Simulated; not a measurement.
Starting structure for the (10-11) surface of 4H silicon carbide in its 1x1 cell (cut with top plane Si, bottom plane C), relaxed from an ideal cut (the real face may reconstruct), with unlike faces, outermost plane spacing 0.59 Å in the ideal cut, from a spin-polarised start.

```xyz
40
Lattice="3.0941 0.0000 0.0000 -1.5470 10.4777 0.0000 0.0000 0.0000 28.5000" Properties=species:S:1:pos:R:3 pbc="T T T"
C      0.0000     1.8341     8.0167
Si     1.5470     7.5718     8.6106
Si     0.0000     4.8948     8.8263
Si     1.5470     2.2188     9.0423
C      1.5470     9.4132     9.0977
C      0.0000     6.7303     9.3119
C      1.5470     4.0601     9.5294
Si     0.0000     9.7910    10.1215
C      1.5470     1.1489    10.6071
Si     0.0000     6.8866    11.2010
Si     1.5470     4.2095    11.4168
Si     0.0000     1.5335    11.6328
C      0.0000     8.7279    11.6881
C      1.5470     6.0451    11.9023
C      0.0000     3.3748    12.1199
Si     1.5470     9.1057    12.7120
C      0.0000     0.4636    13.1976
Si     1.5470     6.2013    13.7915
Si     0.0000     3.5242    14.0072
Si     1.5470     0.8482    14.2232
C      1.5470     8.0426    14.2786
C      0.0000     5.3598    14.4928
C      1.5470     2.6896    14.7103
Si     0.0000     8.4205    15.3024
C      0.0000    10.2560    15.7880
Si     0.0000     5.5160    16.3819
Si     1.5470     2.8390    16.5977
Si     0.0000     0.1630    16.8137
C      0.0000     7.3574    16.8690
C      1.5470     4.6745    17.0832
C      0.0000     2.0043    17.3008
Si     1.5470     7.7352    17.8929
C      1.5470     9.5708    18.3785
Si     1.5470     4.8308    18.9724
Si     0.0000     2.1537    19.1881
Si     0.0000     9.9554    19.4041
C      1.5470     6.6721    19.4595
C      0.0000     3.9893    19.6737
C      1.5470     1.3190    19.8912
Si     0.0000     7.0499    20.4833
```

Method: PBE (plane waves to 420 eV, PAW).

Set-up: 40 atoms, C20Si20, 12.5 Å thick at the start; mesh 8x3x1; 0.025 eV smearing; dipole correction on; all atoms relaxed; held to the part of the start's symmetry that mesh and held atoms allow; spin-polarised from one start with parallel moments (other orders not tried), no spin-orbit, no U.

Q: Which atoms move most when this structure relaxes, how far, and what energy is gained?

A: the energy falls by 2.96 eV; 1 C–Si, 1 Si–Si bonds formed. The run ends with a moment of 2.0 μB a cell. Moves over a fifth of the largest (Å, atoms counted from 1):

```
atom    Δx     Δy     Δz
----  ----  -----  -----
C1    0.00   0.97   0.07
Si40  0.00   0.45  -0.23
Si3   0.00  -0.28   0.12
C6    0.00  -0.19  -0.23
C7    0.00   0.05   0.24
C5    0.00  -0.19   0.06
```

Path of the relaxation:

```json
[
 {"step": "1", "E − E_final (eV)": "2.961"},
 {"step": "2", "E − E_final (eV)": "1.740"},
 {"step": "4", "E − E_final (eV)": "0.787"},
 {"step": "5", "E − E_final (eV)": "0.483"},
 {"step": "7", "E − E_final (eV)": "0.033"},
 {"step": "9", "E − E_final (eV)": "0.007"},
 {"step": "11", "E − E_final (eV)": "0.000"},
 {"step": "12", "E − E_final (eV)": "0.000"}
]
```
